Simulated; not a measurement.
**CsPbBr3, response to strain**

The parent structure is CsPbBr3 in the cubic perovskite structure (space group Pm-3m, No. 221; a = 5.770 Å).

Strains are applied to the cell and any free atomic positions relax.

Calculations: LDA, PAW, 420 eV (no spin-orbit coupling).

```
isotropic strain (%)  pressure (GPa)
--------------------  --------------
-3                               2.9
-2.4                               ?
-1.8                             1.6
-1.2                             1.0
-0.6                             0.5
0                                0.0
```

Q: Fit P = P₀ − Bδ + Cδ² with δ = (1 + ε)³ − 1 to the rows shown and predict the withheld row.

A: Least squares on the printed values gives P₀ = 0.0 GPa, B = 25.1 GPa, C = 92.0 GPa (largest residual 0.0 GPa); this predicts 2.2 GPa, and the run gives 2.2 GPa, in agreement.

Whether these cells are dynamically stable was not tested. Many cubic perovskites are stable only at high temperature; tilts and polar distortions were not tested. This is not the structure that CsPbBr3 has at room temperature and ambient pressure.
